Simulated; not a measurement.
**Response to strain in ZrSe2**

The parent structure is ZrSe2 in the CdI2 type structure (space group P-3m1, No. 164; layered, stacked along the Cartesian z axis).

```
ZrSe2
1.0
    3.73508     0.00000     0.00000
   -1.86754     3.23468     0.00000
    0.00000     0.00000     6.03154
Zr Se
1 2
Direct
  0.00000   0.00000   0.00000
  0.33333   0.66667   0.26507
  0.66667   0.33333   0.73493
```

Cartesian axes are those of the cell as printed.

Strains are applied to the cell and any free atomic positions relax; under biaxial strain the out-of-plane vector relaxes too.

All numbers come from PBE-D3(BJ)/PAW, scalar-relativistic without spin-orbit coupling.

Notes on the quantities. pressure: mean of the normal stresses, compression positive.

| case | space group | pressure | shortest interatomic distance | band gap |
|---|---|---|---|---|
| base | P-3m1 (No. 164) | 0.0 GPa | 2.684 Å | zero |
| biaxial strain −3.62 %, plane normal [001], relaxed out of plane | P-3m1 (No. 164) | 3.3 GPa | 2.661 Å | zero |
| biaxial strain −1.66 %, plane normal [001], relaxed out of plane | P-3m1 (No. 164) | 1.5 GPa | 2.673 Å | zero |
| biaxial strain −1.04 %, plane normal [001], relaxed out of plane | P-3m1 (No. 164) | 0.9 GPa | 2.677 Å | zero |
| biaxial strain +0.28 %, plane normal [001], relaxed out of plane | P-3m1 (No. 164) | -0.2 GPa | 2.686 Å | zero |
| isotropic strain −0.57 % | P-3m1 (No. 164) | 0.7 GPa | 2.679 Å | zero |
| isotropic strain +5.53 % | P-3m1 (No. 164) | -4.4 GPa | 2.734 Å | 0.63 eV |
| uniaxial strain ε_yy = +1.31 % | C2/m (No. 12) | -0.6 GPa | 2.686 Å | zero |
| uniaxial strain ε_yy = +1.78 % | C2/m (No. 12) | -0.8 GPa | 2.687 Å | zero |

Whether these cells are dynamically stable was not tested. All final runs are without spin polarisation. Gaps under 0.05 eV, about the width of the smearing, are given as zero. A zero or small gap of ZrSe2 can be the functional's error rather than a property of the material.
